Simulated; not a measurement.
## TaAs, point defects

Take a 16-atom supercell of TaAs (space group I4_1md, No. 109; a = 3.463 Å, c = 11.733 Å) at its relaxed geometry as the base.

One neutral defect a cell, atoms relaxed at fixed cell.

The values are results of PBE (PAW; 420 eV plane waves; scalar-relativistic without spin-orbit coupling), not measurements.

```json
[
 {"change": "perfect supercell", "pressure": "0.0 GPa", "largest displacement of a host atom from its site in the perfect cell": "–"},
 {"change": "Ta on a As site (antisite)", "pressure": "4.4 GPa", "largest displacement of a host atom from its site in the perfect cell": "0.18 Å"},
 {"change": "N on a As site", "pressure": "-7.8 GPa", "largest displacement of a host atom from its site in the perfect cell": "0.23 Å"},
 {"change": "Li interstitial (started 1.95 Å from the nearest host atom), unshaken start", "pressure": "4.7 GPa", "largest displacement of a host atom from its site in the perfect cell": "0.17 Å"},
 {"change": "Lu on a Ta site", "pressure": "5.3 GPa", "largest displacement of a host atom from its site in the perfect cell": "0.07 Å"}
]
```

The cell is small, so the values are those of an ordered compound at a high defect concentration; dilute-limit values will differ. The Li interstitial started unshaken, in a cell without symmetry (P1), and may sit on a saddle; the other defects started slightly shaken. The final runs are not spin-polarised.
